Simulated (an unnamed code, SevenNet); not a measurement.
## Formation enthalpy of A15 Nb₃Sn (cubic form, which distorts at low temperature): levels of theory against measurement

Reference value: -0.158 ± 0.02 eV/atom (measured, 298 K, copied from a table, unchecked, not corrected to a static lattice; as tabulated in Wang et al. (2021), doi:10.1038/s41598-021-94550-5).

Task: What do SevenNet-0, LDA, PBE, r²SCAN, HSE06 give, and how far is each from the reference?

Result: 
| level (code) | value (eV/atom) | difference (eV/atom) |
|---|---|---|
| SevenNet-0 (SevenNet) | -0.194 | -0.036 |
| LDA (unnamed code) | -0.215 | -0.057 |
| PBE (unnamed code) | -0.185 | -0.027 |
| r²SCAN (unnamed code) | -0.257 | -0.099 |
| HSE06 (unnamed code) | -0.302 | -0.144 |

Nearest, and too close to rank with a margin of 0.050 eV/atom (twice that across the reference) picked here for doubts on the reference and the settings, and for temperature and zero-point motion: PBE (-0.027 eV/atom), SevenNet-0 (-0.036 eV/atom), LDA (-0.057 eV/atom). HSE06 (-0.144 eV/atom) lies farthest from it.

The reference has no zero-point or thermal correction, while the calculations are for a static lattice, so the differences are not the levels' errors alone.  Density-functional levels without +SOC have no spin–orbit coupling, which shifts binding energies of heavy elements. LDA, PBE, r²SCAN, HSE06: symmetry holds this phase in the static calculation, where it need not be a minimum. HSE06: hybrids on metals are sensitive to the k mesh and can open a false gap. Values are at the level's own relaxed cell; HSE06 at the r²SCAN cell. The unnamed code's density-functional and Hartree–Fock values are scalar-relativistic unless marked +SOC, with PAW data made under PBE.

Machine-learned potentials (SevenNet-0) are trained on DFT data, which may include these solids.

Differences are worked out from the printed values.

The unnamed code is a first-principles code.
